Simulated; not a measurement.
Structure of amorphous IGZO (In18Ga18Zn18O72) (periodic cell): The frame is taken from the quench, at a set temperature of 300 K (mean kinetic temperature of the stretch 317 K), run with the CHGNet potential and a short-range wall. O atoms were pushed apart under 1.9 Å during the dynamics, to hinder bonds among them. The volume is set by the preparation, not predicted. It is a model cell: composition and starting density were chosen by hand, and all elements were melted together. The stretch lasted under a few ps.

```yaml
crystal:
  lattice:
    - [11.67112, 0.00000, 0.00000]
    - [0.00000, 11.67112, 0.00000]
    - [0.00000, 0.00000, 11.67112]
  atoms:
    - { symbol: In, position: [0.15920, 0.67831, 0.83208] }
    - { symbol: In, position: [0.99555, 0.59361, 0.31868] }
    - { symbol: In, position: [0.52841, 0.31199, 0.85862] }
    - { symbol: In, position: [0.68686, 0.53374, 0.85566] }
    - { symbol: In, position: [0.68752, 0.29119, 0.32826] }
    - { symbol: In, position: [0.18875, 0.29722, 0.81849] }
    - { symbol: In, position: [0.41963, 0.51408, 0.69405] }
    - { symbol: In, position: [0.09106, 0.50707, 0.05308] }
    - { symbol: In, position: [0.54256, 0.42900, 0.14944] }
    - { symbol: In, position: [0.53239, 0.08369, 0.41719] }
    - { symbol: In, position: [0.36756, 0.54910, 0.96992] }
    - { symbol: In, position: [0.25777, 0.62406, 0.48905] }
    - { symbol: In, position: [0.72450, 0.97210, 0.23927] }
    - { symbol: In, position: [0.42499, 0.78875, 0.84435] }
    - { symbol: In, position: [0.77465, 0.79714, 0.48351] }
    - { symbol: In, position: [0.22826, 0.03147, 0.14650] }
    - { symbol: In, position: [0.49448, 0.82023, 0.52178] }
    - { symbol: In, position: [0.58887, 0.02663, 0.70709] }
    - { symbol: Ga, position: [0.60244, 0.69858, 0.04865] }
    - { symbol: Ga, position: [0.69033, 0.77015, 0.75536] }
    - { symbol: Ga, position: [0.95091, 0.43819, 0.80258] }
    - { symbol: Ga, position: [0.40560, 0.37481, 0.43406] }
    - { symbol: Ga, position: [0.08216, 0.09815, 0.64595] }
    - { symbol: Ga, position: [0.31450, 0.28449, 0.08192] }
    - { symbol: Ga, position: [0.72074, 0.65302, 0.26830] }
    - { symbol: Ga, position: [0.86599, 0.77404, 0.98236] }
    - { symbol: Ga, position: [0.68027, 0.33595, 0.61252] }
    - { symbol: Ga, position: [0.74436, 0.21828, 0.03550] }
    - { symbol: Ga, position: [0.87707, 0.50241, 0.54163] }
    - { symbol: Ga, position: [0.02641, 0.04547, 0.37428] }
    - { symbol: Ga, position: [0.15348, 0.98202, 0.88572] }
    - { symbol: Ga, position: [0.96283, 0.02305, 0.08359] }
    - { symbol: Ga, position: [0.01241, 0.24441, 0.01127] }
    - { symbol: Ga, position: [0.24073, 0.86584, 0.64667] }
    - { symbol: Ga, position: [0.57891, 0.54991, 0.48178] }
    - { symbol: Ga, position: [0.29314, 0.88028, 0.35718] }
    - { symbol: Zn, position: [0.92809, 0.84262, 0.23646] }
    - { symbol: Zn, position: [0.82610, 0.21259, 0.79397] }
    - { symbol: Zn, position: [0.43823, 0.84577, 0.13523] }
    - { symbol: Zn, position: [0.88686, 0.94283, 0.75247] }
    - { symbol: Zn, position: [0.14496, 0.75217, 0.12004] }
    - { symbol: Zn, position: [0.93228, 0.68946, 0.72031] }
    - { symbol: Zn, position: [0.98401, 0.29941, 0.24987] }
    - { symbol: Zn, position: [0.35442, 0.12670, 0.61254] }
    - { symbol: Zn, position: [0.65969, 0.93737, 0.96641] }
    - { symbol: Zn, position: [0.27610, 0.49302, 0.27536] }
    - { symbol: Zn, position: [0.51965, 0.11008, 0.10823] }
    - { symbol: Zn, position: [0.79023, 0.08618, 0.53149] }
    - { symbol: Zn, position: [0.14625, 0.38962, 0.53360] }
    - { symbol: Zn, position: [0.24124, 0.21061, 0.34563] }
    - { symbol: Zn, position: [0.40141, 0.08529, 0.89618] }
    - { symbol: Zn, position: [0.94791, 0.26414, 0.49808] }
    - { symbol: Zn, position: [0.03497, 0.78666, 0.52356] }
    - { symbol: Zn, position: [0.82974, 0.49280, 0.08535] }
    - { symbol: O, position: [0.14440, 0.25235, 0.64732] }
    - { symbol: O, position: [0.98358, 0.73121, 0.88610] }
    - { symbol: O, position: [0.54069, 0.39591, 0.32578] }
    - { symbol: O, position: [0.14006, 0.74111, 0.64743] }
    - { symbol: O, position: [0.09869, 0.50530, 0.86115] }
    - { symbol: O, position: [0.43787, 0.71784, 0.02588] }
    - { symbol: O, position: [0.90209, 0.82663, 0.62799] }
    - { symbol: O, position: [0.18048, 0.33102, 0.00409] }
    - { symbol: O, position: [0.98513, 0.28286, 0.85891] }
    - { symbol: O, position: [0.06762, 0.20251, 0.37239] }
    - { symbol: O, position: [0.32900, 0.18298, 0.20040] }
    - { symbol: O, position: [0.60571, 0.41791, 0.74028] }
    - { symbol: O, position: [0.44590, 0.90715, 0.36309] }
    - { symbol: O, position: [0.59628, 0.13362, 0.26052] }
    - { symbol: O, position: [0.25075, 0.35869, 0.39448] }
    - { symbol: O, position: [0.11566, 0.68837, 0.40436] }
    - { symbol: O, position: [0.12062, 0.48955, 0.23007] }
    - { symbol: O, position: [0.39027, 0.20341, 0.46261] }
    - { symbol: O, position: [0.07764, 0.14345, 0.11628] }
    - { symbol: O, position: [0.69066, 0.23480, 0.88610] }
    - { symbol: O, position: [0.77166, 0.79899, 0.29750] }
    - { symbol: O, position: [0.21485, 0.63873, 0.01350] }
    - { symbol: O, position: [0.83353, 0.31055, 0.65124] }
    - { symbol: O, position: [0.03106, 0.03754, 0.77812] }
    - { symbol: O, position: [0.71613, 0.98235, 0.43146] }
    - { symbol: O, position: [0.65156, 0.67154, 0.40953] }
    - { symbol: O, position: [0.70708, 0.33574, 0.13536] }
    - { symbol: O, position: [0.99216, 0.89393, 0.40766] }
    - { symbol: O, position: [0.39927, 0.84753, 0.67880] }
    - { symbol: O, position: [0.76225, 0.65483, 0.01946] }
    - { symbol: O, position: [0.60980, 0.85115, 0.11219] }
    - { symbol: O, position: [0.95841, 0.52682, 0.67147] }
    - { symbol: O, position: [0.34703, 0.63229, 0.80854] }
    - { symbol: O, position: [0.99606, 0.42103, 0.46922] }
    - { symbol: O, position: [0.45743, 0.16536, 0.75148] }
    - { symbol: O, position: [0.85654, 0.26936, 0.35438] }
    - { symbol: O, position: [0.84039, 0.45738, 0.91617] }
    - { symbol: O, position: [0.54788, 0.47188, 0.96914] }
    - { symbol: O, position: [0.30380, 0.80095, 0.49582] }
    - { symbol: O, position: [0.59282, 0.60879, 0.17217] }
    - { symbol: O, position: [0.25216, 0.49901, 0.60420] }
    - { symbol: O, position: [0.85885, 0.89239, 0.08396] }
    - { symbol: O, position: [0.23023, 0.86124, 0.83031] }
    - { symbol: O, position: [0.22227, 0.02452, 0.61695] }
    - { symbol: O, position: [0.00011, 0.70256, 0.15647] }
    - { symbol: O, position: [0.64992, 0.84524, 0.62370] }
    - { symbol: O, position: [0.26904, 0.84516, 0.19583] }
    - { symbol: O, position: [0.83681, 0.54455, 0.24280] }
    - { symbol: O, position: [0.50150, 0.63923, 0.59022] }
    - { symbol: O, position: [0.78004, 0.86344, 0.85902] }
    - { symbol: O, position: [0.45643, 0.23855, 0.01305] }
    - { symbol: O, position: [0.88989, 0.64656, 0.46874] }
    - { symbol: O, position: [0.22518, 0.12282, 0.89817] }
    - { symbol: O, position: [0.76542, 0.63868, 0.71462] }
    - { symbol: O, position: [0.66539, 0.21942, 0.50259] }
    - { symbol: O, position: [0.38357, 0.99643, 0.04594] }
    - { symbol: O, position: [0.10477, 0.94325, 0.03057] }
    - { symbol: O, position: [0.72652, 0.45665, 0.51062] }
    - { symbol: O, position: [0.48823, 0.00343, 0.56718] }
    - { symbol: O, position: [0.38617, 0.54739, 0.38511] }
    - { symbol: O, position: [0.52535, 0.94790, 0.86220] }
    - { symbol: O, position: [0.20033, 0.01128, 0.33437] }
    - { symbol: O, position: [0.67664, 0.07107, 0.06964] }
    - { symbol: O, position: [0.88052, 0.14867, 0.02151] }
    - { symbol: O, position: [0.59638, 0.70585, 0.86619] }
    - { symbol: O, position: [0.91324, 0.02263, 0.24329] }
    - { symbol: O, position: [0.96614, 0.09255, 0.54143] }
    - { symbol: O, position: [0.35693, 0.40038, 0.83863] }
    - { symbol: O, position: [0.36132, 0.43873, 0.12371] }
    - { symbol: O, position: [0.76601, 0.06746, 0.70386] }
    - { symbol: O, position: [0.49933, 0.40691, 0.56037] }
    - { symbol: O, position: [0.95959, 0.36815, 0.09509] }
```

Calculation: PBE, scalar-relativistic without spin-orbit coupling (plane waves to 420 eV, PAW). Sampling: the zone centre alone; Fermi-Dirac width 0.02 eV; no spin polarisation.

**Question.** What static pressure (without the ions' kinetic part) does the frame have on this sampling and cutoff?

**Answer.** 11.4 kbar

**Question.** List the forces that the calculation returns.

**Answer.** 
```tsv
atom	Fx	Fy	Fz
In1	-0.36	0.29	-0.30
In2	-0.12	-0.20	0.12
In3	-1.29	-0.79	0.50
In4	1.04	0.78	-0.36
In5	0.64	-0.11	0.30
In6	0.59	0.29	0.58
In7	-0.63	-1.17	-0.84
In8	0.26	-1.12	-0.55
In9	0.60	0.55	-0.44
In10	-0.58	0.16	0.37
In11	0.60	-0.62	0.20
In12	-0.31	1.28	-0.15
In13	-0.33	0.55	-0.37
In14	0.41	1.33	0.21
In15	0.84	0.43	0.80
In16	0.53	0.04	-0.16
In17	-0.70	-0.40	0.96
In18	0.06	-0.05	0.72
Ga19	0.29	1.10	-1.60
Ga20	0.56	-0.37	-0.15
Ga21	0.60	0.22	0.59
Ga22	0.73	-0.65	0.52
Ga23	1.05	0.89	-0.33
Ga24	-0.11	0.29	-0.52
Ga25	-0.51	-1.08	-0.56
Ga26	0.10	-0.90	-0.77
Ga27	-0.47	1.18	-0.80
Ga28	-1.56	-0.40	-0.07
Ga29	-0.72	0.44	-0.57
Ga30	0.19	-0.29	-0.07
Ga31	-0.89	1.24	-0.75
Ga32	0.03	0.04	0.97
Ga33	1.09	0.54	-0.09
Ga34	1.72	0.09	0.66
Ga35	0.30	-1.03	0.72
Ga36	-1.46	0.39	-0.68
Zn37	0.88	-0.62	1.15
Zn38	0.28	-0.06	-0.81
Zn39	-0.91	0.96	-0.02
Zn40	0.15	0.55	-0.57
Zn41	1.53	1.21	0.19
Zn42	-0.57	-0.30	0.34
Zn43	0.00	-0.32	0.63
Zn44	0.64	0.12	-0.32
Zn45	-0.05	0.26	0.22
Zn46	-0.11	-0.24	-0.42
Zn47	-1.27	-0.19	0.25
Zn48	0.11	0.49	0.56
Zn49	0.31	-0.08	0.20
Zn50	-0.18	-2.25	-0.10
Zn51	-0.47	-0.40	0.25
Zn52	-0.50	-0.27	-0.15
Zn53	-0.26	-0.32	-0.68
Zn54	-0.19	-0.41	-0.22
O55	0.13	0.04	0.45
O56	0.38	-0.12	-0.78
O57	0.14	-0.29	0.14
O58	0.08	-0.29	0.86
O59	-0.78	-0.76	0.17
O60	0.03	-0.40	-0.67
O61	-0.35	0.36	0.14
O62	-0.07	0.09	0.12
O63	0.45	0.14	-1.54
O64	0.56	-0.13	-0.80
O65	-0.72	0.02	0.07
O66	0.49	0.18	-0.32
O67	1.90	0.42	-0.78
O68	0.31	-0.30	0.66
O69	0.03	2.20	0.26
O70	0.79	-0.29	-0.16
O71	-0.36	0.06	-0.41
O72	0.28	-0.36	-0.19
O73	0.09	0.03	0.39
O74	0.12	-0.02	0.43
O75	1.01	1.00	-0.90
O76	-0.84	0.07	0.13
O77	0.76	-0.25	0.87
O78	-0.66	-1.45	1.56
O79	-0.45	-0.57	-0.89
O80	-1.29	-0.39	0.75
O81	-0.29	0.42	0.22
O82	-0.37	-0.20	-0.80
O83	-0.38	-0.36	0.83
O84	0.05	0.17	-0.01
O85	-0.04	0.24	0.11
O86	0.68	-0.03	1.58
O87	-0.78	0.06	0.26
O88	0.31	0.45	-0.39
O89	0.23	-0.25	0.30
O90	-0.32	-0.17	-0.67
O91	-0.69	0.36	-0.28
O92	0.13	0.47	-0.09
O93	-0.62	-0.10	-0.81
O94	0.55	-1.25	1.91
O95	0.29	-0.74	1.04
O96	0.24	0.46	-0.66
O97	0.39	-1.24	-0.36
O98	-0.49	-0.59	-0.02
O99	-0.60	0.04	0.36
O100	0.08	0.23	-0.23
O101	0.40	-0.70	0.21
O102	-0.62	0.04	0.02
O103	-0.01	0.37	-0.33
O104	-0.27	0.12	0.44
O105	-0.07	-0.16	-0.17
O106	0.08	0.30	-0.26
O107	0.91	0.50	-0.60
O108	-0.33	-0.44	0.84
O109	-0.43	-1.12	0.12
O110	0.51	0.29	0.79
O111	-0.92	-0.78	0.60
O112	-1.06	0.48	-0.24
O113	-0.14	1.15	-0.33
O114	0.08	0.05	-0.11
O115	0.54	0.46	-0.27
O116	-0.49	0.59	-0.02
O117	0.19	-0.32	-0.01
O118	1.03	-0.46	-0.84
O119	-0.71	-0.38	0.18
O120	0.09	0.19	0.13
O121	-0.69	0.35	-0.74
O122	-0.11	-0.32	-0.48
O123	-0.27	0.13	0.41
O124	0.10	0.03	0.12
O125	-0.04	0.61	-0.94
O126	0.23	0.98	1.08
```
(forces in eV/Å)
